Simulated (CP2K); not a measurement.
**Several settings converged on a (001) slab of SrO (cut from a parent of space group no. 225; 4 atoms in the cell)**

```
SrO
1.0
    3.63043     0.00000     0.00000
   -3.63043     3.63043     0.00000
    0.00000     0.00000    16.56719
O Sr
2 2
Direct
  0.00000   0.50000   0.57748
  0.00000   0.00000   0.42252
  0.00000   0.00000   0.57748
  0.00000   0.50000   0.42252
```

Base method: PBEsol, GPW, DZVP-MOLOPT-SR-GTH basis, GTH-PBE potentials (GTH_POTENTIALS) run with CP2K.

Base settings: CUTOFF = 500 Ry; REL_CUTOFF = 60 Ry; SMEAR/METHOD = FERMI_DIRAC; ELECTRONIC_TEMPERATURE = 580.23 K; KPOINTS/SCHEME = MONKHORST-PACK 4 4 1; GAMMA_CENTERED = T; XC_FUNCTIONAL = PBE:PBESOL; O/BASIS_SET = DZVP-MOLOPT-SR-GTH-q6; O/POTENTIAL = GTH-PBE-q6; Sr/BASIS_SET = DZVP-MOLOPT-SR-GTH-q10.

**The vacuum**

The mesh stays at the base's, so the ladder's end is converged at best in this setting alone.

Only quantities that move along the ladder and can be compared are tabulated; forces are left out, as grid noise moves with the cell. The mesh has a single k-point along the normal, which is too few when the vacuum is thin, so the first rows mix that error with the slabs' interaction. Their higher energies don't mean that the slabs repel each other: opposite ions face each other across the vacuum, and closing it to the crystal's layer spacing would lower the energy on a converged mesh.

| vacuum between outermost atoms (Å) | free energy less the last step's (meV/atom) | gap on the mesh (eV) |
|---|---|---|
| 3.0 | 176.36 | 2.798 |
| 4.0 | 68.31 | 1.866 |
| 5.0 | 28.00 | 1.735 |
| 6.0 | 10.04 | 1.893 |
| 7.0 | 3.75 | 2.148 |
| 8.0 | 1.48 | 2.380 |
| 10.0 | 0.38 | 2.567 |
| 12.0 | 0.23 | 2.587 |
| 14.0 | -0.39 | 2.587 |
| 17.0 | 0.05 | 2.588 |
| 20.0 | -0.11 | 2.588 |
| 25.0 | -0.41 | 2.587 |
| 30.0 | 0.00 | 2.587 |

Smallest vacuum between outermost atoms (Å) that holds the gap on the mesh within 0.05 eV of the last step, with all finer ones: 10.0; the step before is off by 0.21 eV.

Smallest vacuum between outermost atoms (Å) that holds the free energy within 5 meV/atom of the last step, with all finer ones: 7.0; the step before is off by 10 meV/atom.

**The cutoff of the density grid**

The mesh stays at the base's, so the ladder's end is converged at best in this setting alone.

Only quantities that move along the ladder and can be compared are tabulated.

| CUTOFF | free energy less the last step's (meV/atom) | largest difference of a force vector from the last step's (eV/Å) |
|---|---|---|
| 250 Ry | -0.52 | 0.065 |
| 300 Ry | -1.72 | 0.025 |
| 350 Ry | -1.28 | 0.041 |
| 420 Ry | -0.68 | 0.065 |
| 500 Ry | -0.66 | 0.017 |
| 600 Ry | -0.13 | 0.034 |
| 750 Ry | 0.00 | 0.036 |
| 1000 Ry | 0.00 | 0.000 |

Coarsest CUTOFF that holds the forces within 0.02 eV/Å: not settled: the last two steps still differ by 0.036 eV/Å, over half the tolerance, so the ladder does not show it.

Coarsest CUTOFF that holds the free energy within 1 meV/atom of the last step, with all finer ones: 420 Ry; the step before is off by 1.3 meV/atom.

On the base run: the starting cell has typed, rounded lattice constants, without a prior relaxation at this level. The slab is cut from that crystal, and its faces are unrelaxed. Its lattice was rescaled by up to half a per cent. Spin polarisation is off, which suits this closed-shell, non-polar slab; a gap of a slab can lie between surface states. Values carry the incompleteness of an atom-centred basis. The potentials were made for another functional than the one used.

Left out of this page: 1 run of the series outside the window shown, repeating another row's setting, or not comparable.
